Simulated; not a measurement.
An input for (Si)5/(ZnS)13 zinc blende (110) superlattice on Si:

Input:
```yaml
crystal:
  lattice:
    - [3.869042202, 0.0, 0.0]
    - [0.0, 5.467349708, 0.0]
    - [0.0, 0.0, 34.663129288]
  atoms:
    - { symbol: Si, position: [0.0, -0.032829496, 0.001208531] }
    - { symbol: Si, position: [0.5, 0.213479815, -0.000498926] }
    - { symbol: Si, position: [0.5, 0.448511174, 0.056202604] }
    - { symbol: Si, position: [0.0, 0.698044087, 0.055370575] }
    - { symbol: Si, position: [0.0, -0.049065601, 0.111612167] }
    - { symbol: Si, position: [0.5, 0.200553818, 0.111612167] }
    - { symbol: Si, position: [0.5, 0.448511174, 0.16702173] }
    - { symbol: Si, position: [0.0, 0.698044087, 0.167853758] }
    - { symbol: Si, position: [0.0, -0.032829496, 0.222015803] }
    - { symbol: Si, position: [0.5, 0.213479815, 0.223723259] }
    - { symbol: Zn, position: [0.5, 0.489063798, 0.2764333] }
    - { symbol: S, position: [0.0, 0.760768491, 0.278590791] }
    - { symbol: Zn, position: [0.0, 0.024079251, 0.334512607] }
    - { symbol: S, position: [0.5, 0.269864321, 0.335668604] }
    - { symbol: Zn, position: [0.5, 0.520713429, 0.390680132] }
    - { symbol: S, position: [0.0, 0.769125188, 0.389698711] }
    - { symbol: Zn, position: [0.0, 0.020227119, 0.445290111] }
    - { symbol: S, position: [0.5, 0.268810497, 0.445833474] }
    - { symbol: Zn, position: [0.5, 0.520489706, 0.501060416] }
    - { symbol: S, position: [0.0, 0.769291245, 0.50078758] }
    - { symbol: Zn, position: [0.0, 0.020423149, 0.556194535] }
    - { symbol: S, position: [0.5, 0.269176846, 0.556327371] }
    - { symbol: Zn, position: [0.5, 0.520647648, 0.611612167] }
    - { symbol: S, position: [0.0, 0.769386894, 0.611612167] }
    - { symbol: Zn, position: [0.0, 0.020423149, 0.667029799] }
    - { symbol: S, position: [0.5, 0.269176846, 0.666896963] }
    - { symbol: Zn, position: [0.5, 0.520489706, 0.722163918] }
    - { symbol: S, position: [0.0, 0.769291245, 0.722436753] }
    - { symbol: Zn, position: [0.0, 0.020227119, 0.777934223] }
    - { symbol: S, position: [0.5, 0.268810497, 0.77739086] }
    - { symbol: Zn, position: [0.5, 0.520713429, 0.832544202] }
    - { symbol: S, position: [0.0, 0.769125188, 0.833525622] }
    - { symbol: Zn, position: [0.0, 0.024079251, 0.888711726] }
    - { symbol: S, position: [0.5, 0.269864321, 0.887555729] }
    - { symbol: Zn, position: [0.5, 0.489063798, 0.946791033] }
    - { symbol: S, position: [0.0, 0.760768491, 0.944633542] }
basis:
  ecutwfc: 500
  ecutrho_ratio: 4
  xc_grid: 4
kpoints:
  mp_grid: { grid: [6, 5, 1] }
hamiltonian:
  xc: r2scan
  dispersion: none
  pseudopotentials: { kind: paw }
scf:
  n_extra_bands: 20
  occupations: { method: fermi_dirac, width: 0.01 }
  convergence: { dr2_threshold: 0.000000001 }
output:
  eigenstates:
    kpoints:
      - [0, 0, 0]
      - [0, 0, 0.5]
      - [0.5, 0.5, 0]
      - [0.5, 0, 0]
      - [0, 0.5, 0]
    e_range: [-4, 6]
    localisation: true
  eigenvalues: true
```

All values below come from r2SCAN (plane waves to 500 eV, PAW). Scalar-relativistic, without spin–orbit coupling. Its k-point mesh 6×5×1, Fermi–Dirac width 0.01 eV.

Write the closing report of this run, without the band table and long remarks, to eight decimals at most.


```
SCF converged after 13 iterations
Free energy (F): -61424.111854 eV
Harris-Foulkes:  -61424.111854 eV  (|F-HF|=8.73e-11)
Internal energy: -61424.111854 eV  (E = F + TS)
E sigma→0 (E₀):  -61424.111854 eV
Fermi energy:    6.880982 eV
--- Per-component energies (eV) ---
  E_band       = -94.813464
  E_kinetic    = 3477.285497
  E_local      = -60258.309614  (includes V_loc(G=0)·N_el)
  E_nonlocal   = 8654.359604
  E_hartree    = 27883.335931
  E_xc         = -3312.232313
  E_vxc        = -2413.509792  (∫ρ·V_xc dr)
  E_paw        = -37174.947447  (= ΣΔE_a)
  E_vpaw       = -5435.964132  (= ΣTr[D̂ρ^β])
  E_aug_tail   = -0.000658  (compensation charges beyond the density's cutoff)
  E_vtau       = 114.652572  (kinetic-family band-sum trace: ∫τ·v_τ [+ j·A + Jᵃ·Aᵃ] dr)
  E_ewald      = -689.037513
  E_core_change = -4.565341  (= ΣΔE_core)
  E_smearing   = 0.000000  (= −TS)
  E_closure    = 0.000000  (closes the sum)
  Σ components = -61424.111854   (vs F -61424.111854, Δ=0.00e0)
```

Cost: about 11 core-minutes (a rough figure).
